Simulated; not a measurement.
A structure of (SiC)7/(AlN)7 wurtzite (11-20) superlattice on GaN (SiC held in this type, which need not be the stable form) off equilibrium:

```xyz
56
Lattice="5.5739 0.0000 0.0000 0.0000 5.2437 0.0000 0.0000 0.0000 21.1932" Properties=species:S:1:pos:R:3 pbc="T T T"
Si     0.0000     0.0000     0.0000
C      0.0000     1.9716     0.0000
Si     3.7159     2.6219     0.0000
C      3.7159     4.5935     0.0000
Si     2.7870     0.0000     1.5032
C      2.7870     1.9716     1.5032
Si     0.9290     2.6219     1.5032
C      0.9290     4.5935     1.5032
Si     0.0000     0.0000     3.0065
C      0.0000     1.9716     3.0065
Si     3.7159     2.6219     3.0065
C      3.7159     4.5935     3.0065
Si     2.7870     0.0000     4.5097
C      2.7870     1.9716     4.5097
Si     0.9290     2.6219     4.5097
C      0.9290     4.5935     4.5097
Si     0.0000     0.0000     6.0130
C      0.0000     1.9716     6.0130
Si     3.7159     2.6219     6.0130
C      3.7159     4.5935     6.0130
Si     2.7870     0.0000     7.5162
C      2.7870     1.9716     7.5162
Si     0.9290     2.6219     7.5162
C      0.9290     4.5935     7.5162
Si     0.0000     0.0000     9.0195
C      0.0000     1.9716     9.0195
Si     3.7159     2.6219     9.0195
C      3.7159     4.5935     9.0195
Al     2.7870     0.0000    10.5333
N      2.7870     1.9716    10.5333
Al     0.9290     2.6219    10.5333
N      0.9290     4.5935    10.5333
Al     0.0000     0.0000    12.0576
N      0.0000     1.9716    12.0576
Al     3.7159     2.6219    12.0576
N      3.7159     4.5935    12.0576
Al     2.7870     0.0000    13.5820
N      2.7870     1.9716    13.5820
Al     0.9290     2.6219    13.5820
N      0.9290     4.5935    13.5820
Al     0.0000     0.0000    15.1064
N      0.0000     1.9716    15.1064
Al     3.7159     2.6219    15.1064
N      3.7159     4.5935    15.1064
Al     2.7870     0.0000    16.6307
N      2.7870     1.9716    16.6307
Al     0.9290     2.6219    16.6307
N      0.9290     4.5935    16.6307
Al     0.0000     0.0000    18.1551
N      0.0000     1.9716    18.1551
Al     3.7159     2.6219    18.1551
N      3.7159     4.5935    18.1551
Al     2.7870     0.0000    19.6794
N      2.7870     1.9716    19.6794
Al     0.9290     2.6219    19.6794
N      0.9290     4.5935    19.6794
```

Calculation: PBE (plane waves to 420 eV, PAW). Spin–orbit coupling is left out. Its k-point mesh 4×5×1, Fermi–Dirac width 0.01 eV.

### Question
What forces act on the atoms (eV/Å, in the order given), and what is the pressure?

### Answer
```csv
atom,Fx,Fy,Fz
Si1,-0.355,0.114,-0.496
C2,-1.400,-0.977,0.807
Si3,0.355,0.114,-0.496
C4,1.400,-0.977,0.807
Si5,-0.121,0.064,-0.151
C6,-0.623,-0.245,-0.322
Si7,0.121,0.064,-0.151
C8,0.623,-0.245,-0.322
Si9,-0.447,0.281,-0.008
C10,-0.394,-0.161,0.093
Si11,0.447,0.281,-0.008
C12,0.394,-0.161,0.093
Si13,-0.260,0.149,0.000
C14,-0.470,-0.209,0.000
Si15,0.260,0.149,0.000
C16,0.470,-0.209,0.000
Si17,-0.447,0.281,0.008
C18,-0.394,-0.161,-0.093
Si19,0.447,0.281,0.008
C20,0.394,-0.161,-0.093
Si21,-0.121,0.064,0.151
C22,-0.623,-0.245,0.322
Si23,0.121,0.064,0.151
C24,0.623,-0.245,0.322
Si25,-0.355,0.114,0.496
C26,-1.400,-0.977,-0.807
Si27,0.355,0.114,0.496
C28,1.400,-0.977,-0.807
Al29,-0.532,0.331,0.749
N30,0.372,0.530,-0.669
Al31,0.532,0.331,0.749
N32,-0.372,0.530,-0.669
Al33,-0.530,0.192,0.094
N34,-0.271,-0.052,0.293
Al35,0.530,0.192,0.094
N36,0.271,-0.052,0.293
Al37,-0.235,0.008,0.006
N38,-0.411,-0.070,-0.078
Al39,0.235,0.008,0.006
N40,0.411,-0.070,-0.078
Al41,-0.347,0.080,0.000
N42,-0.372,-0.049,0.000
Al43,0.347,0.080,0.000
N44,0.372,-0.049,0.000
Al45,-0.235,0.008,-0.006
N46,-0.411,-0.070,0.078
Al47,0.235,0.008,-0.006
N48,0.411,-0.070,0.078
Al49,-0.530,0.192,-0.094
N50,-0.271,-0.052,-0.293
Al51,0.530,0.192,-0.094
N52,0.271,-0.052,-0.293
Al53,-0.532,0.331,-0.749
N54,0.372,0.530,0.669
Al55,0.532,0.331,-0.749
N56,-0.372,0.530,0.669
```

Pressure: -7.45 GPa.
